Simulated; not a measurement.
## Convergence study of the plane-wave cutoff for MnO (R3m, 4 atoms in the cell)

```xyz
4
Lattice="4.4178 2.2089 2.2089 2.2089 4.4178 2.2089 2.2089 2.2089 4.4178" Properties=species:S:1:pos:R:3 pbc="T T T"
Mn     0.0289     0.0289     0.0289
Mn     4.4178     4.4178     4.4178
O      2.2089     2.2089     2.2089
O      6.6267     6.6267     6.6267
```
Moments meant for the start (each program seeds them in its own way; μB, in the order of the atoms Mn Mn O O): 5.0 -5.0 0.0 0.0.

Method: PBE+U (plane waves, PAW).

Base settings: basis.ecutwfc = 30.9 Ry; kpoints.mp_grid.grid = 6 6 6; hamiltonian.xc = pbe; hamiltonian.pseudopotentials = {kind: paw} (the program's default PAW files); hamiltonian.hubbard.sites = [{species: Mn, l: d, u_eff: 3.9}] eV; magnetization.spin_polarized = true; scf.occupations.method = fermi_dirac; scf.occupations.width = 0.0007 Ry.

The second cell is the first with its lattice scaled by 0.98.

The mesh stays at the base's, so the ladder's end is converged at best in this setting alone.

The first pressure column holds the program's estimate of the finite-basis (Pulay) stress, which hides part of the cutoff error; the other is without it.

Only quantities that move along the ladder and can be compared are tabulated.

The magnetic state is not the same in all runs (site moments differ, or a search went on to a lower state), so steps between rows are not convergence errors alone.

These are the values that this program gave, and no reference: magnets with a U can end in a higher state.

The count of work is k-points × plane waves × bands × iterations; it is no time. 

The starting cell has typed, rounded lattice constants, without a prior relaxation at this level. Its lattice was rescaled by up to half a per cent. One atom was moved a little off its site on purpose. The magnetic order is the one reached from the typed start; others were not searched systematically. With U or open f shells several self-consistent states can exist. In the base run, with a pressure of about 10 GPa the cell is away from its equilibrium volume at this level.

```tsv
basis.ecutwfc	free energy less the last step's (meV/atom)	energy of the compressed cell less the first (meV/atom)	pressure (GPa)	pressure without the Pulay estimate (GPa)	largest difference of a force vector from the last step's (eV/Å)	count of work / last
10.7 Ry	39626.95	478.37	44.23	-1779.13	1.582	0.079
12.5 Ry	18412.03	-170.54	13.83	-960.50	0.424	0.086
14 Ry	9761.12	-26.81	7.21	-563.81	0.452	0.085
15.4 Ry	5454.36	-70.71	1.64	-343.14	0.095	0.097
16.9 Ry	2966.37	14.51	6.21	-201.18	0.173	0.10
18.4 Ry	1567.39	54.07	13.59	-113.36	0.052	0.12
21.7 Ry	336.80	70.33	11.04	-23.07	0.004	0.16
24.6 Ry	86.95	63.28	10.22	0.20	0.002	0.20
27.9 Ry	19.54	63.23	10.00	7.73	0.003	0.23
30.9 Ry	6.41	63.15	10.08	9.45	0.000	0.27
33.8 Ry	3.25	63.26	10.08	9.91	0.000	0.33
37.1 Ry	2.31	63.23	10.08	10.01	0.000	0.36
41.5 Ry	1.61	63.22	10.07	10.01	0.000	0.43
46.3 Ry	1.04	63.20	10.07	10.03	0.000	0.50
54 Ry	0.59	63.20	10.07	10.05	0.000	0.63
61.7 Ry	0.31	63.19	10.07	10.04	0.000	0.80
74.2 Ry	0.00	63.18	10.06	10.06	0.000	1.0
```

Coarsest basis.ecutwfc that holds the pressure within 0.1 GPa of the last step, with all finer ones: 27.9 Ry, at 0.23 of the last step's count of work; the step before is off by 0.16 GPa.

Coarsest basis.ecutwfc that holds the free energy within 5 meV/atom of the last step, with all finer ones: 33.8 Ry, at 0.33 of the last step's count of work; the step before is off by 6.4 meV/atom.

Coarsest basis.ecutwfc that holds the forces within 0.005 eV/Å of the last step, with all finer ones: 21.7 Ry, at 0.16 of the last step's count of work; the step before is off by 0.052 eV/Å.

The energy difference between the two cells stays within 1 meV/atom of the last step's from 24.6 Ry on, the total only from 54 Ry on: much of the error is common to both cells and cancels.

At the lowest cutoff the pressure without the Pulay estimate lies 1790 GPa under the last step's, the usual sign of Pulay stress in an incomplete plane-wave basis.

Keys are those of the program.
